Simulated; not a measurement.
## AlSb with two functionals, biaxial strain +0.63 %, plane normal [111], relaxed out of plane

Take AlSb in the zinc blende structure (space group F-43m, No. 216; a = 6.226 Å) as the base. Axes: x, y, z lie along the cube axes.

(Cell as relaxed with PBE.)

Levels (PAW): PBE (420 eV, no spin-orbit coupling); r2SCAN (500 eV, no spin-orbit coupling).

Each level relaxes its own structure.

| base | PBE | r2SCAN |
|---|---|---|
| volume per atom | 30.16 Å³ | 29.46 Å³ |
| lattice parameter a | 6.226 Å | 6.177 Å |
| band gap | 1.24 eV | 1.51 eV |

Now apply this change: tensile biaxial strain of 0.63 % in the plane normal to [111], as in epitaxy on a mismatched substrate; the out-of-plane cell vector and the atoms relax.

| quantity | PBE | r2SCAN |
|---|---|---|
| shift of the gap caused by the change | -0.15 eV | -0.04 eV |
| smallest direct gap | 1.16 eV | 1.90 eV |
| shortest interatomic distance | 2.697 Å | 2.676 Å |
| valley order (the lowest conduction-band minima on the path, energy above the VBM, named in the base's zone) | L along [111] 1.09 eV; Γ 1.16 eV; L along [1-1-1] 1.19 eV; a point along [001], about 0.9 Å⁻¹ from Γ 1.23 eV | a point along [001], about 0.9 Å⁻¹ from Γ 1.46 eV; L along [111] 1.53 eV; L along [1-1-1] 1.64 eV; Γ 1.90 eV |

PBE's shift of the gap caused by the change lies 0.11 eV below r2SCAN's; PBE's smallest direct gap lies 0.74 eV below r2SCAN's; PBE's shortest interatomic distance lies 0.021 Å above r2SCAN's (0.8 %); they order the valleys differently. Neither level is exact; r2SCAN is the comparison here, not a measurement.

With Sb present, leaving out spin-orbit coupling can change the band edges. Stability against distortions was not tested.
